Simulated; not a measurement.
**A computed series for SrTe: response to strain**

Take SrTe in the rock salt structure (space group Fm-3m, No. 225; a = 6.6067 Å) as the base. Axes: x, y, z lie along the cube axes.

Strains are applied to the cell and any free atomic positions relax; under biaxial strain the out-of-plane vector relaxes too.

Method: PBEsol, PAW, 420 eV (no SOC).

Notes on the quantities. energy relative to the base: free energy F.

| biaxial strain, plane normal [001], relaxed out of plane (%) | energy relative to the base (meV/atom) |
|---|---|
| -3 | 21.5 |
| -2.5 | 14.6 |
| -2 | 9.2 |
| -1.5 | ? |
| -1 | 2.2 |
| -0.5 | 0.5 |
| 0 | 0.0 |

### Question
Fit ΔE = Aε² + Bε³ (ε in %) to the rows shown and predict the withheld row.

### Answer
Least squares on the printed values gives A = 2.10 and B = -0.095 meV/atom (largest residual 0.0 meV/atom); this predicts 5.1 meV/atom, and the run gives 5.1 meV/atom, in agreement.

Whether these cells are dynamically stable was not tested.
